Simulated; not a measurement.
## SnSe: biaxial strain +1.10 %, plane normal [001], relaxed out of plane

Consider SnSe in the GeS type structure (space group Pnma, No. 62; a = 11.4932 Å, b = 4.1690 Å, c = 4.3845 Å; layered, stacked along the Cartesian x axis). Axes: x, y, z lie along a, b, c of the conventional cell.

Perturbation: tensile biaxial strain of 1.10 % in the plane normal to [001], as in epitaxy on a mismatched substrate; the out-of-plane cell vector and the atoms relax.

Method: PBE-D3(BJ) (PAW; 420 eV plane waves; scalar-relativistic without spin-orbit coupling). k-mesh 3×8×8 along a, b, c (Γ-centred); smearing 0.05 eV (Fermi–Dirac), for the changed cell.

```csv
quantity,base,changed,shift
volume per atom,26.26 Å³,26.51 Å³,+0.25 Å³
shortest interatomic distance,2.766 Å,2.766 Å,0.000 Å
"pressure (mean of the normal stresses, compression positive)",0.0 kbar,-4.0 kbar,-4.0 kbar
band gap (an upper bound: an edge found on the path is not a true extremum; both cells),0.46 eV,0.49 eV,+0.036 eV
out-of-plane strain,–,-1.22 %,–
ratio −ε⊥/ε∥,–,1.11,–
mean in-plane stress (compression positive),–,-0.6 GPa,–
```

The gap shift is a difference of two upper bounds from coarsely sampled band edges, so neither its size nor its sign is settled. Whether these cells are dynamically stable was not tested. The D3 term's C6 switches between coordination references near this geometry, which can add small steps to energies.
